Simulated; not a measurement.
Phonon-limited resistivity of YPt3 (Pm-3m) against temperature in μΩ·cm, PBEsol, DFPT electron-phonon coupling, linearised Boltzmann equation run with an electronic-structure code, harmonic crystal at a fixed cell.

```
T         ρ
-----  ----
50 K   1.08
77 K    2.6
100 K   3.9
150 K   6.5
200 K   8.9
250 K  11.2
273 K  12.2
300 K     …
350 K     …
400 K  17.7
500 K     …
600 K    26
800 K    33
```

Task: Some entries are withheld; supply them.

Result: 
- 300 K, ρ: 13.4
- 350 K, ρ: 15.6
- 500 K, ρ: 22

A metal at this level (no band gap). Only scattering by harmonic phonons is included (no impurities, grain boundaries, electron-electron scattering or thermal expansion). Spin-orbit coupling is left out, which matters with elements this heavy. Halving the electron mesh (20x20x20) moves the resistivity by up to 10 %. Smearing 0.20 eV; phonons on a 4x4x4 q mesh, which this run doesn't test and which matters most at low temperature.

Formula and space group known from diffraction (Crystallography Open Database), not checked to be the room-temperature form: YPt3 (Pm-3m).
